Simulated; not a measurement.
The reference is GaN in the wurtzite structure (space group P6_3mc, No. 186; a = 3.183 Å, c = 5.186 Å).

The change: cell and atoms relaxed at a pressure of 9 GPa.

Levels (PAW, earlier PAW set): PBEsol (420 eV, spin-orbit coupling left out); r2SCAN (500 eV, no SOC).

The geometry is relaxed with PBEsol.

| Property | Result |
|---|---|
| PBEsol lowest conduction level above the VBM at special points | Γ 2.16 eV; L 4.43 eV; A 4.48 eV; K 4.98 eV |
| PBEsol pressure | 90.0 kbar |
| PBEsol width of the top valence band | 2.97 eV |

With r2SCAN at the same geometry, the lowest conduction level above the VBM at special points changes from Γ 2.16 eV; L 4.43 eV; A 4.48 eV; K 4.98 eV to Γ 2.65 eV; L 5.04 eV; A 5.08 eV; K 5.58 eV; the pressure goes up by 3.65 kbar to 93.6 kbar; the width of the top valence band grows by 0.03 eV to 3.00 eV.

Single points use the geometry relaxed with PBEsol. Their cutoffs differ, which shifts pressures a little. The levels and masses belong to the bands next to the band gap. Load acts through the strain it causes; cell and atoms are relaxed under it. No phonon test of stability was made. Denser phases were not computed; wurtzite GaN turns to rock salt only at pressures well above this one.
